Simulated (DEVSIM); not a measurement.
Structure: Mo/Ta2O5/n-Ge capacitor, at 300 K.

Layer 1 from the left is Ta2O5, thickness (nm) 2.30. Layer 2 from the left is Ge, thickness (nm) 940, Nd (cm⁻³) 4e17.

Metal gate on the left, work function 4.6 eV. Fixed charge at the semiconductor interface -3.1e11 cm⁻² (in units of +e); interface traps 6e11 cm⁻² eV⁻¹, uniform in energy, neutral level at 0.5 of the gap above the valence band.

This is a model device: material constants are rounded textbook-type values typed into the input, and sizes, dopings and lifetimes were drawn at random. Values at 300 K.

Ta2O5: gap (eV) 4.4, affinity (eV) 3.3, permittivity 24. Ge: gap (eV) 0.664, affinity (eV) 4, permittivity 16, Nc (cm⁻³) 1.04e19, Nv (cm⁻³) 6e18.

Model (solved in DEVSIM): 1D Poisson equation in equilibrium, Boltzmann statistics, complete ionisation; no quantum confinement or tunnelling. Metal contacts follow the ideal Schottky-Mott rule: no Fermi-level pinning, no interface dipoles.

**Question.** What does the simulation give for the flat-band voltage, the threshold voltage (band bending 2φF)?

**Answer.** flat-band voltage 0.52 V; threshold voltage (band bending 2φF) -0.02 V.
